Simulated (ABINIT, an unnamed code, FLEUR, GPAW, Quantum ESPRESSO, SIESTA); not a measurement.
# Code comparison for AgNO₃ (R3m, 5 atoms in the cell)

Self-consistent single point.

```
CELL_PARAMETERS angstrom
      2.52771     1.45938     2.80851
     -2.52771     1.45938     2.80851
      0.00000    -2.91875     2.80851
ATOMIC_POSITIONS crystal
  Ag 0.99804 0.99804 0.99804
  N  0.57411 0.57411 0.57411
  O  0.43488 0.43488 0.85948
  O  0.85948 0.43488 0.43488
  O  0.43488 0.85948 0.43488
```

Shared settings, as the unnamed code writes them: kpoints.mp_grid.grid = 1 1 1; scf.occupations.method = fermi_dirac; scf.occupations.width = 0.0007 Ry. Potentials and cutoffs stand in the table.

```json
[
 {"code": "Quantum ESPRESSO", "model": "PBEsol, GBRV 1.5 ultrasoft (PBESOL) pseudopotentials", "pressure (GPa)": "2.79", "largest force (eV/Å)": "2.011", "cutoff": "40 Ry"},
 {"code": "FLEUR", "model": "PBEsol, all-electron FLAPW (FLEUR), scalar-relativistic valence", "pressure (GPa)": "–", "largest force (eV/Å)": "2.222", "cutoff": "Kmax 4.7 1/bohr"},
 {"code": "GPAW", "model": "PBEsol, GPAW PAW datasets PBEsol (made by gpaw-setup)", "pressure (GPa)": "–", "largest force (eV/Å)": "2.057", "cutoff": "900 eV"},
 {"code": "unnamed code", "model": "PBEsol, PAW files made with PBE", "pressure (GPa)": "2.19", "largest force (eV/Å)": "2.018", "cutoff": "default"},
 {"code": "SIESTA", "model": "GGA PBEsol, numerical atomic orbitals DZP, PseudoDojo PBEsol standard norm-conserving potentials (rewritten from UPF to PSML)", "pressure (GPa)": "1.18", "largest force (eV/Å)": "1.827", "cutoff": "grid 350 Ry"},
 {"code": "ABINIT", "model": "PBEsol, norm-conserving pseudopotentials (PseudoDojo nc-sr-04 PBEsol standard)", "pressure (GPa)": "2.73", "largest force (eV/Å)": "2.003", "cutoff": "1143 eV"}
]
```

Size of the force on each atom (eV/Å): Sizes of forces hide their directions.

```csv
code,Ag1,N2,O3,O4,O5
Quantum ESPRESSO,2.011,0.994,0.806,0.806,0.806
FLEUR,2.222,0.436,1.130,1.130,1.130
GPAW,2.057,1.000,0.950,0.950,0.950
unnamed code,2.018,0.997,1.031,1.031,1.031
SIESTA,1.827,1.279,0.326,0.326,0.326
ABINIT,2.003,0.991,0.935,0.935,0.935
```

A dash marks a value that a program does not give, or that is left out as unsure.

The spread over the programs that give each value: pressure within 1.61 GPa; largest force within 0.395 eV/Å.

SIESTA uses small atom-centred bases, whose incompleteness enters pressures, forces and empty levels differently from a plane-wave cutoff. FLEUR treats all electrons, but the usual bases taken here (sphere radii, linearisation, local orbitals, empty states) were not tested for convergence, so the values are no reference for the others. The unnamed code's pressure is given at a fixed set of plane waves, as the other plane-wave codes print theirs; with its correction for the finite basis it is 2.65 GPa (the shift of 0.46 GPa shows how far the cutoff is from converged). The pressure of GPAW is left out: its cutoff lies under the one at which its stress was checked. In the pressure, SIESTA (by 1.55) lies more than 1 GPa from the median of the plane-wave programs. In the force vectors, Quantum ESPRESSO (by 0.146), FLEUR (by 0.560), the unnamed code (by 0.096) and SIESTA (by 1.158) lie more than 0.08 eV/Å from the median of the plane-wave programs.

On the base mesh (6 6 6) the same programs gave: the unnamed code pressure 2.69 GPa, gap on the mesh 1.616 eV; Quantum ESPRESSO pressure 3.35 GPa; ABINIT pressure 3.44 GPa; SIESTA pressure 2.15 GPa.

The values differ from the base mesh's, so the mesh still matters here: the table compares the programs at equal settings.

The starting cell comes from a database of computed structures (which also holds hypothetical and non-ambient phases and stackings), without a prior relaxation at this level. Its lattice was rescaled by a random factor within 2.5 % of one.

Left out of this page: CP2K (on another mesh).

Keys are those of the unnamed code.
